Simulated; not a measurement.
Here is the system:

```
ZrSe2
1.0
    3.84713     0.00000     0.00000
   -1.92356     3.23467     0.00000
    0.00000     0.00000     6.03154
Zr Se
1 2
Direct
  0.00000   0.00000   0.00000
  0.33560   0.67120   0.26108
  0.66440   0.32880   0.73892
```

No spin polarisation.

Computed with Kohn–Sham DFT with the PBE-D3(BJ) functional, run with PAW and 420 eV plane waves, no SOC. Settings: 14×14×8 k-points, 0.05 eV Fermi–Dirac smearing.

What is the computed gap character?

Indirect, Γ → L₂.

Predict the band gap.

0.09 eV.

Estimate the valence-band top at Γ (three highest levels, from the VBM).

0.00, -0.12, -0.30 eV.

The cells carry an imposed strain or load. Whether these cells are dynamically stable was not tested. The cell was made from ZrSe2 in the CdI2 type structure (space group P-3m1, No. 164; layered, stacked along the Cartesian z axis) by this change: uniaxial strain ε_xx = +3.00 %. The zero or small gap of ZrSe2 can change with the level of theory.
